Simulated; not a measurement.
# The (111) surface of germanium, I on every dangling bond (bottom of the slab: built like the top, H on every dangling bond, free)

These are PBE (plane waves to 420 eV, PAW) values and carry that method's errors.

Slab: 40 atoms, 15.0 Å thick at the start with caps and adatoms; k 4x4x1, smearing 0.025 eV, dipole-corrected; 8 atoms held, the rest relaxed; held to the start's symmetry, so lower structures may exist; no spin (every dangling bond is capped, so no moments are expected), no spin-orbit, no U. The slab shows no gap over 0.04 eV on its mesh; PBE closes or nearly closes the gap of bulk germanium too, so this doesn't show that the real face is metallic. It is one candidate, not shown to be the stable structure of the face.

| Quantity | Value |
|---|---|
| work function of the top face | 4.82 eV |
| energy released by relaxation from the built start (whole 40-atom slab, both faces) | 0.074 eV |
| cost | about 7 core-minutes (a rough figure) |
